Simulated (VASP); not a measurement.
**ZnSe: stress against strain**

ZnSe (zinc blende, F-43m, 21.630 Å³/atom and stress up to 0.15 GPa in the relaxed cell, cube axes along x, y and z) under a strain ε along a cube axis (axis z), the other axes held. LDA in VASP (plane waves, PAW), 480 eV, 10×10×10 Γ-centred mesh, Gaussian smearing 0.05 eV; ions are relaxed, or left where forces stay under 0.02 eV/Å, within the symmetry of each cell. Against the start cell, which lies near the measured one, the relaxed cell differs by -5.1 % in volume; the values below rest on it. Stress is positive for a compressed cell.

Here s stands for strain and y for stress zz.

```
strain (%)  stress zz (GPa)
----------  ---------------
-3.00                     ?
-1.50                  1.64
-1.00                  1.14
-0.50                  0.64
0.00                   0.15
0.50                  -0.34
1.00                  -0.82
1.50                  -1.29
```

Fit y against s with a straight line, and predict the withheld value at s = -3.00.

Means: s 0, y 0.160. About the means, the sum of products is -6.8450 and the sum of squares of s is 7.0000; the slope is their ratio. Least squares gives y = 0.160 - 0.9779·s. Residuals (row less fit): 0.013, 0.002, -0.009, -0.010, -0.011, -0.002, 0.017; standard error 0.012 (degrees of freedom: 5). The slope gives the elastic constant C11 = 97.8 ± 0.5 GPa (± standard error of the fit, which holds the terms cut off). At the withheld row, y = 0.160 - 0.9779 × (-3.0) = 3.094 GPa. The calculation gives 3.19 GPa, 0.096 GPa above the prediction (2.1 % of the range of y in the table). The row lies outside the fitted rows, so this is an extrapolation. From the scatter of the fitted rows alone, a prediction at this place has a standard error of 0.019 GPa, so the miss is 5.1 times that.

A polynomial of degree 2 through the 12 other runs of the series gives 3.19 there, so most of the miss is curvature that the fit leaves out. Rows are the converged runs of the series near zero and its far end, less any whose ions stayed unrelaxed beside relaxed ones; series whose fitted rows scatter by over a few per cent of the range, as at a crossing or softening among them, aren't shown in this form. Most that stay on the fit to the last digits aren't either.
